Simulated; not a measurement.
## Point defect Sn on the Ga site (broken-bond start) in beta Ga2O3

Computed with PBE, PAW (plane waves to 420 eV). A supercell of 120 sites (1×3×2 repeats of a cell of 20 atoms) was used; the energies come from a 2×2×2 shifted sampling of its zone. Sites at the start: the Ga(2) site; only charge −1 started 0.95 Å off site, with one bond broken, while charges 0 and +1 started close to the site. Finite-size correction: monopole term and site-potential alignment. Dielectric constants: PBE linear response of the host. Host gap at this level: 2.01 eV. Finite-size and sampling errors can reach tenths of an eV here. PBE underestimates the host's gap, which shifts levels and can delocalise carriers. Spin–orbit coupling is left out, which matters little for this oxide's band edges. Each state is the lowest found from its start.

Formation energies E_f are given with the Fermi level at the valence-band maximum. Chemical conditions: O-rich (Δμ(Ga) = -4.56 eV, Δμ(Sn) = -4.88 eV, bounded by SnO2 (Pnnm); only phases computed here count, gases as isolated molecules at 0 K). Reference phases: Ga: alpha gallium, Sn: beta tin.

Charges with a result: +1, 0, −1. Others weren't obtained, and one of them could lie lower, also by skipping a charge.

```
charge         moment (μB)  point group  largest move off a lattice site (Å)  image correction with alignment (eV)  E_f, O-rich (eV)
------  ------------------  -----------  -----------------------------------  ------------------------------------  ----------------
+1      not spin-polarised           Cs                                 0.09                                  0.25             -0.55
0*                quenched           Cs                                 0.09                                     –                 –
−1†     not spin-polarised            –                                 0.10                                 -0.05                 –
```

* At this level the carrier isn't localised at the defect: at charge 0 electrons occupy the conduction band. Such a state is shallow or no state of the defect, and this cell gives it no level.

† Not settled in this cell, so no level is given: charge −1: carriers not clearly localised, level within 0.1 eV of a band edge or past it.

Point groups are those of the whole cell at tolerances of 0.03 and 0.1 Å ("near" where only the looser one holds); none is given for unsettled states.

Starting moments that weren't kept: charge 0 began with 1 μB and ended with 0.0.

No other site or start that was run ended lower by more than 0.1 eV.

Flagged in the runs: a doubtful potential alignment, a host whose relaxation on this sampling wasn't shown to rest.
